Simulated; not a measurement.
## KMgF3, response to strain

Consider KMgF$_{3}$ in the cubic perovskite structure (space group Pm-3m, No. 221; a = 4.054 Å). Axes: x, y, z lie along the cube axes.

Strains are applied to the cell and any free atomic positions relax; under biaxial strain the out-of-plane vector relaxes too.

Levels (PAW): PBE (420 eV, scalar-relativistic without spin-orbit coupling); PBEsol (420 eV, scalar-relativistic without spin-orbit coupling).

The base cell above is that of PBE; each level relaxes its own structures.

```csv
case,"band gap, PBE","band gap, PBEsol"
"biaxial strain −2.53 %, plane normal [110], relaxed out of plane",7.19 eV,___
"biaxial strain −0.95 %, plane normal [111], relaxed out of plane",7.05 eV,___
isotropic strain −1.62 %,7.32 eV,7.49 eV
isotropic strain −1.34 %,7.25 eV,7.42 eV
```

Question: What belongs in the blanks?

Answer: 
- biaxial strain −2.53 %, plane normal [110], relaxed out of plane, band gap, PBEsol: 7.35 eV
- biaxial strain −0.95 %, plane normal [111], relaxed out of plane, band gap, PBEsol: 7.21 eV

PBE lies below PBEsol in every row, by 0.16 eV to 0.17 eV. They put the cases in the same order.

No phonon test of stability was made.
